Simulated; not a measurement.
**PBE against r2SCAN: RbCl, isotropic strain −5.71 %**

Take RbCl in the rock salt structure (space group Fm-3m, No. 225; a = 6.698 Å) as the base.

(Cell as relaxed with PBE.)

Levels (PAW): PBE (420 eV, without spin-orbit coupling); r2SCAN (500 eV, no SOC).

Each level relaxes its own structure.

| base | PBE | r2SCAN |
|---|---|---|
| volume per atom | 37.56 Å³ | 36.16 Å³ |
| lattice parameter a | 669.8 pm | 661.4 pm |
| band gap | 4.84 eV | 5.55 eV |

Perturbation: an isotropic linear strain of −5.71 %, atoms relaxed at fixed cell.

| quantity | PBE | r2SCAN |
|---|---|---|
| shift of the gap caused by the change | +0.59 eV | (withheld) |
| band gap | 5.43 eV | (withheld) |
| pressure | 3.90 GPa | (withheld) |

Task: Predict the r2SCAN column.

Result: 
- shift of the gap caused by the change, r2SCAN: +0.63 eV
- band gap, r2SCAN: 6.18 eV
- pressure, r2SCAN: 4.62 GPa

PBE's shift of the gap caused by the change lies 0.04 eV below r2SCAN's; PBE's band gap lies 0.755 eV below r2SCAN's; PBE's pressure lies 0.72 GPa below r2SCAN's. Neither level is exact; r2SCAN is the comparison here, not a measurement.

Whether these cells are dynamically stable was not tested.
